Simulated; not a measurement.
TiPbO3, pressure series

Consider TiPbO3 in the cubic perovskite structure (space group Pm-3m, No. 221; a = 3.9350 Å).

Cell and atoms are relaxed at each pressure.

Computed with DFT with r2SCAN, PAW potentials and a 500 eV plane-wave cutoff, without spin-orbit coupling.

Candidates:
(a) 18 GPa
(b) 45 GPa
(c) 60 GPa
(d) 4.2 GPa

Base values:

```
Property    Value
--------  -------
Band gap  1.92 eV
```

Question: Order them by band gap, highest first.

Answer: (d) 4.2 GPa (1.89 eV), (a) 18 GPa (1.79 eV), (b) 45 GPa (1.57 eV), (c) 60 GPa (1.44 eV)

Spin-orbit coupling is missing from the scalar runs, and it is large for Pb. Relaxations can't break the symmetry they start with, and stability was not tested. The cell may lie outside the range where this phase exists. Run without spin polarisation: TiPbO3.
